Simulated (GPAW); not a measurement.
## Several settings converged on CuAu (P4/mmm, 2 atoms in the cell)

```xyz
2
Lattice="2.8140 0.0000 0.0000 0.0000 2.8140 0.0000 0.0000 0.0000 3.6883" Properties=species:S:1:pos:R:3 pbc="T T T"
Cu     0.0000     0.0000     0.0000
Au     1.4070     1.4070     1.8442
```

Base method: PBEsol, GPAW PAW datasets PBEsol (made by gpaw-setup) (plane waves; GPAW 25.7.0).

Base settings: mode = pw; ecut = 800 eV; xc = PBEsol; kpts = 5 5 4; mesh shift (steps) = 0 0 0; occupations.name = fermi-dirac; occupations.width = 0.1 eV; nbands = -6; convergence.forces = 0.001 eV/Å; symmetry.symmorphic = false.

The count of work is k-points × plane waves × bands × iterations; it is no time. Core times come from one kind of shared machine, to one figure; runs under 30 s give none.

**The force threshold of a relaxation**

On CuAu (P4mm, 2 atoms in the cell): one atom moved by 0.15 angstrom.

In this ladder: convergence.density = 1e-05 e/electron; optimizer = BFGS.

The mesh stays at the base's, so the ladder's end is converged at best in this setting alone.

Only quantities that move along the ladder and can be compared are tabulated.

```csv
fmax,largest force left (eV/Å),relaxation steps
0.2 eV/Å,0.0385,2
0.05 eV/Å,0.0385,2
0.02 eV/Å,0.0016,3
0.001 eV/Å,0.0004,4
```

Coarsest fmax that holds the largest force left within 0.02 eV/Å of the last step, with all finer ones: 0.02 eV/Å; the step before is off by 0.038 eV/Å.

**The size of a vacancy's supercell**

On CuAu (P4/mmm, 4 atoms in the cell), and larger cells.

Steps: 2 x 1 x 1 supercell, one Cu atom taken out, nothing relaxed; 2 x 2 x 1 supercell, one Cu atom taken out, nothing relaxed; and so on, with the mesh thinned in proportion.

Only quantities that move along the ladder and can be compared are tabulated.

| atoms | energy of the cell with the vacancy less the whole one (holds the removed atom on the program's zero: only its change counts) (eV) | count of work / last | core time / last (rough) |
|---|---|---|---|
| 4 | 5.172 | 0.077 | 0.04 |
| 8 | 5.042 | 0.16 | 0.1 |
| 24 | 4.934 | 1.0 | 1 |

Smallest size that holds the energy of the cell with the vacancy less the whole one (holds the removed atom on the program's zero: only its change counts) within 0.1 eV: not settled: the last two steps still differ by 0.11 eV, over half the tolerance, so the ladder does not show it.

On the base run: the starting cell has typed, rounded lattice constants, without a prior relaxation at this level. Its lattice was rescaled by up to half a per cent. Spin polarisation is off. Without a gap this mesh is coarse (it stands for a supercell whose shortest vector is 14 Å).
